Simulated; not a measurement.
# Response to strain in BeS

The parent structure is BeS in the zinc blende structure (space group F-43m, No. 216).

```xyz
2
Lattice="0.0000 2.4381 2.4381 2.4381 0.0000 2.4381 2.4381 2.4381 0.0000" Properties=species:S:1:pos:R:3 pbc="T T T"
Be     0.0000     0.0000     0.0000
S      1.2190     1.2190     1.2190
```

Cartesian axes are those of the cell as printed.

Strains are applied to the cell and any free atomic positions relax.

The values are results of plane-wave PAW DFT at the PBE level (unnamed code 420 eV), scalar-relativistic without spin-orbit coupling, not measurements.

Notes on the quantities. energy relative to the base: free energy F.

| case | energy relative to the base | band gap | shortest interatomic distance | gap character | smallest direct gap |
|---|---|---|---|---|---|
| base | 0 meV/atom | 3.15 eV | 2.111 Å | – | 5.61 eV |
| uniaxial strain ε_zz = −3.00 % | +6.5 meV/atom | 2.82 eV | 2.091 Å | indirect, Γ → M | 5.52 eV |
| uniaxial strain ε_zz = −2.50 % | +4.5 meV/atom | 2.87 eV | 2.094 Å | indirect, Γ → M | 5.54 eV |
| uniaxial strain ε_zz = −2.00 % | +2.9 meV/atom | 2.93 eV | 2.097 Å | indirect, Γ → M | 5.56 eV |
| uniaxial strain ε_zz = −1.50 % | +1.6 meV/atom | 2.98 eV | 2.101 Å | indirect, Γ → M | 5.59 eV |
| uniaxial strain ε_zz = −0.50 % | +0.2 meV/atom | 3.09 eV | 2.108 Å | indirect, Γ → M | 5.62 eV |
| uniaxial strain ε_zz = +0.50 % | +0.2 meV/atom | 3.13 eV | 2.115 Å | indirect, Γ → X | 5.59 eV |
| uniaxial strain ε_zz = +1.00 % | +0.7 meV/atom | 3.12 eV | 2.118 Å | indirect, Γ → X | 5.56 eV |
| uniaxial strain ε_zz = +1.50 % | +1.6 meV/atom | 3.11 eV | 2.122 Å | indirect, Γ → X | 5.53 eV |
| uniaxial strain ε_zz = +2.50 % | +4.4 meV/atom | 3.09 eV | 2.129 Å | indirect, Γ → X | 5.47 eV |

Whether these cells are dynamically stable was not tested. Labels are those of the standard path for the cell's own space group.
